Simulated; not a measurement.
A structure of (Ba,Ca)TiO3 alloy cell BaCaTi2O6 (perovskite start) off equilibrium:

```xyz
20
Lattice="3.9544 4.0475 0.0036 -4.0201 4.1132 0.0058 -0.0020 0.0091 7.8558" Properties=species:S:1:pos:R:3 pbc="T T T"
Ca     0.2320    -0.2255    -0.0126
Ba    -0.0034    -0.0218     3.9148
Ca     0.0596     3.6771    -0.0066
Ba    -0.0555     4.0255     3.9191
Ti     2.0255     1.9313     1.8983
Ti     2.0247     1.9360     5.9371
Ti    -1.9929     1.9409     1.8926
Ti    -1.9939     1.9462     5.9435
O      1.7556     2.0561    -0.0130
O      1.9415     2.1249     3.9130
O     -2.0501     2.3260    -0.0121
O     -2.1234     2.0536     3.9153
O     -2.0576     4.2113     1.9101
O     -2.0514     4.2160     5.9256
O      1.8107     4.1656     1.7608
O      1.7990     4.1724     6.0703
O     -0.1207     2.0792     1.9039
O     -0.1217     2.0750     5.9283
O     -0.1383     6.2846     1.8122
O     -0.1408     6.2995     6.0295
```

Computed with PBE (plane waves to 420 eV, PAW). Scalar-relativistic, without spin–orbit coupling; the runs are not spin-polarised. Its k-point mesh 4×4×3, Fermi–Dirac width 0.01 eV.

What forces act on the atoms (eV/Å, in the order given), and what is the pressure?


| atom | Fx | Fy | Fz |
|---|---|---|---|
| Ca1 | -0.074 | 0.117 | -0.006 |
| Ba2 | 0.022 | 0.013 | -0.006 |
| Ca3 | -0.118 | 0.073 | -0.018 |
| Ba4 | -0.011 | 0.001 | -0.005 |
| Ti5 | 0.058 | -0.144 | -0.164 |
| Ti6 | 0.053 | -0.153 | 0.156 |
| Ti7 | 0.046 | -0.120 | -0.139 |
| Ti8 | 0.045 | -0.122 | 0.125 |
| O9 | 0.051 | -0.033 | -0.005 |
| O10 | 0.012 | 0.014 | 0.009 |
| O11 | 0.075 | -0.031 | 0.012 |
| O12 | -0.014 | -0.035 | -0.003 |
| O13 | -0.003 | 0.074 | 0.118 |
| O14 | 0.004 | 0.090 | -0.105 |
| O15 | -0.010 | 0.116 | 0.127 |
| O16 | -0.006 | 0.102 | -0.104 |
| O17 | -0.025 | 0.006 | 0.123 |
| O18 | -0.029 | 0.005 | -0.119 |
| O19 | -0.036 | 0.018 | 0.083 |
| O20 | -0.042 | 0.008 | -0.080 |

Pressure: -1.30 GPa.
